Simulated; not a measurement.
Starting geometry of a relaxation of a model of amorphous W$_{16}$Si$_{32}$, as a machine-learned potential (CHGNet) left it. It is a model cell: composition and starting density were chosen by hand, and all elements were melted together.

```xyz
48
Lattice="8.9476 0.0000 0.0000 0.0000 8.9476 0.0000 0.0000 0.0000 8.9476" Properties=species:S:1:pos:R:3 pbc="T T T"
W      6.8072     8.7999     2.6194
W      1.1199     0.0732     7.7671
W      7.7928     0.2567     5.6155
W      2.2729     0.5439     1.7305
W      1.9983     8.6814     4.8838
W      8.8043     1.9575     1.2395
W      7.6128     4.1568     8.3951
W      3.2603     3.8148     6.9850
W      4.7903     4.2173     0.6022
W      1.9667     6.3111     7.0099
W      4.1327     1.3193     8.3733
W      6.3769     6.6776     0.3495
W      7.6451     3.1193     5.5210
W      3.8171     6.4164     4.9723
W      5.8507     6.2149     3.1467
W      4.6852     1.8180     2.3760
Si     2.1671     4.5395     4.8101
Si     5.5704     4.5952     5.2742
Si     1.6333     7.2281     2.7980
Si     7.1486     2.3421     3.1447
Si     0.7014     4.0367     6.9214
Si     6.0764     8.6723     7.5830
Si     5.6580     3.0756     7.2273
Si     2.4223     4.9753     0.2054
Si     6.3510     2.0947     0.5231
Si     8.0372     1.6950     7.6945
Si     2.4380     7.4634     0.3025
Si     2.5048     2.0917     3.7179
Si     3.6452     6.1036     1.9931
Si     5.6759     1.2641     4.7380
Si     3.6157     1.5625     5.8622
Si     0.1799     0.5225     3.3318
Si     0.0761     7.0333     5.5298
Si     1.8872     2.3532     8.7243
Si     0.4586     3.4778     3.5027
Si     0.8999     1.8125     5.8147
Si     7.9395     5.3295     4.3260
Si     8.5045     6.5465     7.8618
Si     4.6925     8.4439     1.0900
Si     0.4187     4.4938     1.2802
Si     3.6201     8.2408     6.8854
Si     6.2830     7.1741     5.5129
Si     4.2255     8.4647     3.4858
Si     4.1757     4.0996     3.2735
Si     8.0888     8.5572     0.3465
Si     4.7488     5.9041     7.4633
Si     6.9547     4.3872     1.8464
Si     8.2668     6.6705     2.2044
```

Computed with PBE, scalar-relativistic without spin-orbit coupling (plane waves to 420 eV, PAW). Sampling: one k-point at (1/4, 1/4, 1/4); Fermi-Dirac width 0.1 eV; no spin polarisation. One k-point is coarse where levels lie close to the Fermi energy, as here: forces can move by some tenths of an eV/Å on a denser mesh. The cell may change its volume and shape.

Cut-offs for bonds: W-W 3.88 Å, W-Si 3.28 Å, Si-Si 2.74 Å.

Question: What does the relaxation do?

Answer: The energy falls by 91 meV/atom in 17 steps, and the largest force component goes from 1.08 to 0.025 eV/Å. Self-consistency was reached. The volume changes by +2.3 %, to 732.8 Å³ (the energy change holds a step of up to some meV/atom where a fresh plane-wave basis is taken at the new cell). Stress components of up to 0.0 GPa stay. Mean coordination at one set of cut-offs (metal atoms count anions alone where O, N, F or Cl are present): W 12.25 to 12.19, Si 7.38 to 6.72.

Question: Which 6 atoms move most, and how (Å, apart from the cell's own change and a common shift)?

Answer: 
| atom | dx | dy | dz |
|---|---|---|---|
| Si17 | -0.08 | 0.93 | -0.31 |
| Si29 | 0.42 | 0.21 | -0.65 |
| Si42 | -0.10 | 0.58 | -0.38 |
| Si28 | -0.55 | -0.05 | -0.36 |
| Si20 | 0.55 | -0.06 | 0.17 |
| W14 | 0.30 | 0.05 | 0.48 |
